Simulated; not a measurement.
# CaIrO3, response to strain

The reference is CaIrO₃ (space group Cmcm, No. 63; a = 3.1735 Å, b = 9.6710 Å, c = 7.2474 Å). Axes: x, y, z lie along a, b, c of the conventional cell.

Strains are applied to the cell and any free atomic positions relax; under biaxial strain the out-of-plane vector relaxes too; under stress the whole cell relaxes.

Method: PBEsol (PAW; 420 eV plane waves; no SOC).

Notes on the quantities. energy relative to the base: free energy F; pressure: mean of the normal stresses, compression positive.

```csv
change,energy relative to the base,pressure,shortest interatomic distance
base,0 meV/atom,0.0 GPa,3.700 bohr
"biaxial strain −0.77 %, plane normal [001], relaxed out of plane",–,1.8 GPa,3.701 bohr
uniaxial strain ε_yy = −4.58 %,+18 meV/atom,8.0 GPa,3.669 bohr
uniaxial strain ε_zz = +0.29 %,+0.1 meV/atom,-0.6 GPa,3.706 bohr
"uniaxial stress, 2 GPa tension along x",+0.4 meV/atom,–,3.700 bohr
```

Without a gap, meshes like the base's 15×15×7 leave anisotropic stresses uncertain by several tenths of a GPa, and small strain energies with them. Stability under load was not tested beyond the relaxation. No Hubbard U is applied, and correlation can decide whether such a compound is a metal. All final runs are without spin polarisation.
